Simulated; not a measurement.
# NaNbO3 under a change: holes 2.0×10^21 cm⁻³

Consider NaNbO₃ in the cubic perovskite structure (space group Pm-3m, No. 221; a = 3.948 Å; a model cell).

One thing is altered: hole doping at 2.0×10^21 cm⁻³ (0.123 per cell), with a uniform compensating background at fixed cell and a 300 K Fermi–Dirac width.

Calculations: r2SCAN (plane waves to 500 eV, PAW, no spin-orbit coupling). Γ-centred 12×12×12 mesh, Fermi–Dirac width 0.0259 eV.

The gap between the host's bands grows by 0.06 eV, from 2.09 eV to 2.15 eV and the gap character is still indirect, R → Γ. The Fermi level relative to the doped band's edge (positive inside the band; to 0.05 eV) amounts to +0.05 eV.

Carriers are added with a uniform compensating background; total energy and stress of such cells depend on the potential's zero and are not compared; many-body gap narrowing is missing at this level. Stability against distortions was not tested. Many cubic perovskites are stable only at high temperature; tilts and polar distortions were not tested.

The program is a quantum-chemistry and plane-wave code.
